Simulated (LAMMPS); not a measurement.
Symmetric tilt boundaries about [1-10] in Ni (fcc) at 0 K, each the lowest of many starting structures.

Model: machine-learned potential (static), pair style snap, file Ni_Zuo_JPCA2020.quadratic.snap, run in LAMMPS.

| rotation (°) | energy | Σ | excess volume | plane |
|---|---|---|---|---|
| 38.9 | 0.902 J/m² | 9 | 0.15 Å | (114) |
| 70.5 | 0.910 J/m² | 3 | 0.11 Å | (112) |
| 109 | 0.027 J/m² | 3 | 0.01 Å | (111) |
| 130 | 1.03 J/m² | 11 | 0.23 Å | (332) |
